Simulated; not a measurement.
Consider SrVO₃ in the cubic perovskite structure (space group Pm-3m, No. 221; a = 3.858 Å). Axes: x, y, z lie along the cube axes.

Calculations: plane-wave PAW DFT at the PBE level (unnamed code 420 eV), no spin-orbit coupling, earlier PAW set.

For the base:

- Pressure = 0.0 GPa
- Shortest interatomic distance = 1.929 Å

Now apply this change: tensor shear ε_yz = +3.74 % (engineering shear γ = 0.0748), atoms relaxed at fixed cell.

Problem. What does the calculation give for the energy relative to the base after the change?

Solution. The energy rises by 23 meV/atom.

Problem. How does this affect the pressure?

Solution. The pressure (mean of the normal stresses, compression positive) goes from zero to 0.5 GPa.

Problem. What does the calculation give for the shortest interatomic distance after the change?

Solution. The shortest interatomic distance stays 1.929 Å.

Without a gap, meshes like the base's 12×12×12 leave anisotropic stresses uncertain by several tenths of a GPa, and small strain energies with them. The cells carry an imposed strain or load. No phonon test of stability was made. Starting moments died away, wholly or in part, for the base; another magnetic solution may exist. No Hubbard U is applied, and correlation can decide whether such a compound is a metal. The final runs are not spin-polarised. An odd electron count without spin: SrVO3.
